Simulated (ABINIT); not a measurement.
```yaml
crystal:
  lattice:
    - [4.13436, 0.00000, 0.00000]
    - [-2.06718, 3.58046, 0.00000]
    - [0.00000, 0.00000, 5.61679]
  atoms:
    - { symbol: Sb, position: [0.66667, 0.33333, 0.00000] }
    - { symbol: Bi, position: [0.00000, 0.00000, 0.50000] }
    - { symbol: Pd, position: [0.33333, 0.66667, 0.75651] }
    - { symbol: Pd, position: [0.33333, 0.66667, 0.24349] }
```

Level of theory: PBEsol, PAW (JTH v2.0 PBE PAW, files made for PBE) (plane waves; ABINIT).

The set-up and first iterations of an ABINIT log for BiSbPd2 (P-6m2, 4 atoms in the cell):

```
 DATASET    1 : space group P-6 m 2 (#187); Bravais hP (primitive hexag.)

 DATASET    2 : space group P-6 m 2 (#187); Bravais hP (primitive hexag.)

 -outvars: echo values of preprocessed input variables --------
            acell      1.0000000000E+00  1.0000000000E+00  1.0000000000E+00 Bohr
             ecut      2.39973095E+01 Hartree
           getden1          0
           getden2          1
             iscf1         17
             iscf2         -2
              ixc     -116133
           jdtset        1    2
           kptopt1          1
           kptopt2         -7
         kptrlatt        6    0    0      0    6    0      0    0    4
          kptrlen1     4.24567792E+01
          kptrlen2     3.00000000E+01
            natom           4
            nband1         42
            nband2         46
           nbdbuf1          0
           nbdbuf2          2
           ndtset           2
           ndivsm1          0
   [... lines left out ...]
           useylm           1
             xred      6.6666666670E-01  3.3333333330E-01  0.0000000000E+00
                       3.3333188062E-11 -3.3333410106E-11  5.0000000000E-01
                       3.3333333337E-01  6.6666666663E-01  7.5651000000E-01
                       3.3333333337E-01  6.6666666663E-01  2.4349000000E-01
            znucl       51.00000   83.00000   46.00000

== DATASET  1 ==================================================================

 Real(R)+Recip(G) space primitive vectors, cartesian coordinates (Bohr,Bohr^-1):
 R(1)=  7.8128113  0.0000001  0.0000000  G(1)=  0.1279949  0.0738979  0.0000000
 R(2)= -3.9064058  6.7660930  0.0000000  G(2)= -0.0000000  0.1477958  0.0000000
 R(3)=  0.0000000  0.0000000 10.6141948  G(3)=  0.0000000  0.0000000  0.0942135
 Unit cell volume ucvol=  5.6108978E+02 bohr^3
 Angles (23,13,12)=  9.00000000E+01  9.00000000E+01  1.20000000E+02 degrees

 Coarse grid specifications (used for wave-functions):

 getcut: wavevector=  0.0000  0.0000  0.0000  ngfft=  36  36  48
         ecut(hartree)=     23.997   => boxcut(ratio)=   2.05073

 Fine grid specifications (used for densities):

 getcut: wavevector=  0.0000  0.0000  0.0000  ngfft=  50  50  72
         ecut(hartree)=     47.995   => boxcut(ratio)=   2.05266

   9.54499414E+03                                ecore*ucvol(ha*bohr**3)

_setup2: Arith. and geom. avg. npw (full set) are    3149.771    3149.753
--- !BeginCycle
solver: {iscf: 17, nstep: 50, nline: 4, wfoptalg: 10, }
tolerances: {toldfe: 1.00E-09, }
...

     iter   Etot(hartree)      deltaE(h)  residm     nres2
 ETOT  1  -384.02584224880    -3.840E+02 6.791E+01 6.135E+02
 ETOT  2  -415.08599722512    -3.106E+01 4.987E-01 4.146E+02
 ETOT  3  -412.60937210400     2.477E+00 1.702E+00 1.282E+02
 ETOT  4  -412.60401553062     5.357E-03 6.715E-02 4.469E+01
 ETOT  5  -412.57822630541     2.579E-02 6.741E-02 4.309E+01
```

Problem. How does the run end?

Solution. The self-consistent stage converges in 30 iterations, so its energy, forces and stress are final for these settings. The band-structure stage that follows (fixed density) stops at its limit of 50 iterations with a largest residual of 1.674E-11, above the 1E-12 asked for. The program still completes, but the bands miss the strict threshold that was set. The log goes on:

```
   [... 21 lines left out ...]
 ETOT 27  -412.45437401744    -9.311E-09 3.423E-03 1.993E-06
 ETOT 28  -412.45437401904    -1.593E-09 8.187E-04 8.996E-07
 ETOT 29  -412.45437401907    -3.376E-11 1.120E-03 2.503E-07
 ETOT 30  -412.45437401881     2.606E-10 2.143E-04 4.566E-09
 At SCF step   30, etot is converged :
  for the second time, diff in etot=  2.606E-10 < toldfe=  1.000E-09

 Cartesian components of stress tensor (hartree/bohr^3)
  sigma(1 1)= -6.68144471E-05  sigma(3 2)=  0.00000000E+00
  sigma(2 2)= -6.68144476E-05  sigma(3 1)=  0.00000000E+00
  sigma(3 3)= -6.93263685E-05  sigma(2 1)= -1.88448783E-13

 ----iterations are completed or convergence reached----

 reduced coordinates (array xred) for    4 atoms
       0.666666666700      0.333333333300      0.000000000000
       0.000000000033     -0.000000000033      0.500000000000
       0.333333333367      0.666666666633      0.756510000000
       0.333333333367      0.666666666633      0.243490000000
 cartesian forces (eV/Angstrom) at end:
    1      0.00000000000000    -0.00000000000000    -0.00000000000000
    2     -0.00000000000000     0.00000000000000    -0.00000000000000
    3     -0.00000000000000     0.00000000000000     0.00445892402329
   [... lines left out ...]
 Fermi (or HOMO) energy (hartree) =   0.36272   Average Vxc (hartree)=  -0.40124
total_energy        : -4.12454307450675E+02
-Cartesian components of stress tensor (GPa)         [Pressure=  1.9904E+00 GPa]
 Unit cell volume ucvol=  5.6108978E+02 bohr^3
   [... lines left out ...]

 scprqt:  WARNING -
  nstep=   50 was not enough non-SCF iterations to converge;
  maximum residual=  1.674E-11 exceeds tolwfr=  1.000E-12

 ----iterations are completed or convergence reached----

 reduced coordinates (array xred) for    4 atoms
       0.666666666700      0.333333333300      0.000000000000
       0.000000000033     -0.000000000033      0.500000000000
       0.333333333367      0.666666666633      0.756510000000
       0.333333333367      0.666666666633      0.243490000000

 Calculation completed.
```

The starting cell comes from a database of computed structures (which also holds hypothetical and non-ambient phases and stackings), without a prior relaxation at this level. Its lattice was rescaled by a random factor within 2.5 % of one. The potentials were made for another functional than the one used.

The run was DFT, PBEsol, plane waves, PAW (JTH v2.0 PBE PAW, files made for PBE). Main settings of its input:

- pseudos: [Sb.GGA_PBE-JTH.xml, Bi.GGA_PBE-JTH.xml, Pd.GGA_PBE-JTH.xml]
- ecut: 653 eV
- pawecutdg: 1306 eV
- ixc: -116133
- occopt: 3
- tsmear: 0.00367493 Ha
- ngkpt: 6 6 4
- nshiftk: 1
- shiftk: 0 0 0
- potentials: JTH v2.0 PBE PAW
- nband: 42
- kptopt: 1

These are the values that this program gave, and no reference: the one-centre exchange-correlation terms come from a truncated expansion.
